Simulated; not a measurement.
Start of a relaxation of (CdS)2/(CuI)18 zinc blende (110) superlattice on CdS (CdS held in this type, which need not be the stable form):

```
CELL_PARAMETERS angstrom
      4.19022     0.00000     0.00000
      0.00000     5.92528     0.00000
      0.00000     0.00000    43.41318
ATOMIC_POSITIONS crystal
  Cd 0.00000 0.00000 0.00000
  S  0.50000 0.25000 0.00000
  Cd 0.50000 0.50000 0.04826
  S  0.00000 0.75000 0.04826
  Cu 0.00000 0.00000 0.09749
  I  0.50000 0.25000 0.09749
  Cu 0.50000 0.50000 0.14768
  I  0.00000 0.75000 0.14768
  Cu 0.00000 0.00000 0.19787
  I  0.50000 0.25000 0.19787
  Cu 0.50000 0.50000 0.24807
  I  0.00000 0.75000 0.24807
  Cu 0.00000 0.00000 0.29826
  I  0.50000 0.25000 0.29826
  Cu 0.50000 0.50000 0.34845
  I  0.00000 0.75000 0.34845
  Cu 0.00000 0.00000 0.39865
  I  0.50000 0.25000 0.39865
  Cu 0.50000 0.50000 0.44884
  I  0.00000 0.75000 0.44884
  Cu 0.00000 0.00000 0.49903
  I  0.50000 0.25000 0.49903
  Cu 0.50000 0.50000 0.54923
  I  0.00000 0.75000 0.54923
  Cu 0.00000 0.00000 0.59942
  I  0.50000 0.25000 0.59942
  Cu 0.50000 0.50000 0.64961
  I  0.00000 0.75000 0.64961
  Cu 0.00000 0.00000 0.69981
  I  0.50000 0.25000 0.69981
  Cu 0.50000 0.50000 0.75000
  I  0.00000 0.75000 0.75000
  Cu 0.00000 0.00000 0.80019
  I  0.50000 0.25000 0.80019
  Cu 0.50000 0.50000 0.85039
  I  0.00000 0.75000 0.85039
  Cu 0.00000 0.00000 0.90058
  I  0.50000 0.25000 0.90058
  Cu 0.50000 0.50000 0.95077
  I  0.00000 0.75000 0.95077
```

These are PBE (plane waves to 420 eV, PAW) values and carry that method's errors. Scalar-relativistic, without spin–orbit coupling. Its k-point mesh 6×4×1, Fermi–Dirac width 0.01 eV.

Held fixed: cell quantities a, b, angles; free forces relaxed under 0.02 eV/Å.

What does it relax into, and how much energy is released?

The energy falls by 1.120 eV, and the end has space group Pmn2_1, which the start had and the run cannot lower.

```
CELL_PARAMETERS angstrom
      4.19022     0.00000     0.00000
      0.00000     5.92528     0.00000
      0.00000     0.00000    43.77815
ATOMIC_POSITIONS crystal
  Cd 0.00000 0.03951 0.00491
  S  0.50000 0.27445 0.99795
  Cd 0.50000 0.53951 0.04335
  S  0.00000 0.77445 0.05031
  Cu 0.00000 0.97201 0.09386
  I  0.50000 0.24590 0.09876
  Cu 0.50000 0.49394 0.14826
  I  0.00000 0.75467 0.14708
  Cu 0.00000 0.99149 0.19740
  I  0.50000 0.25293 0.19809
  Cu 0.50000 0.49292 0.24814
  I  0.00000 0.75381 0.24783
  Cu 0.00000 0.99217 0.29807
  I  0.50000 0.25337 0.29823
  Cu 0.50000 0.49244 0.34841
  I  0.00000 0.75353 0.34833
  Cu 0.00000 0.99222 0.39856
  I  0.50000 0.25339 0.39859
  Cu 0.50000 0.49225 0.44881
  I  0.00000 0.75341 0.44879
  Cu 0.00000 0.99220 0.49901
  I  0.50000 0.25338 0.49902
  Cu 0.50000 0.49220 0.54925
  I  0.00000 0.75338 0.54924
  Cu 0.00000 0.99225 0.59945
  I  0.50000 0.25341 0.59947
  Cu 0.50000 0.49222 0.64970
  I  0.00000 0.75339 0.64967
  Cu 0.00000 0.99244 0.69985
  I  0.50000 0.25353 0.69993
  Cu 0.50000 0.49217 0.75019
  I  0.00000 0.75337 0.75003
  Cu 0.00000 0.99292 0.80012
  I  0.50000 0.25381 0.80043
  Cu 0.50000 0.49149 0.85086
  I  0.00000 0.75293 0.85017
  Cu 0.00000 0.99394 0.90000
  I  0.50000 0.25467 0.90118
  Cu 0.50000 0.47201 0.95440
  I  0.00000 0.74590 0.94949
```
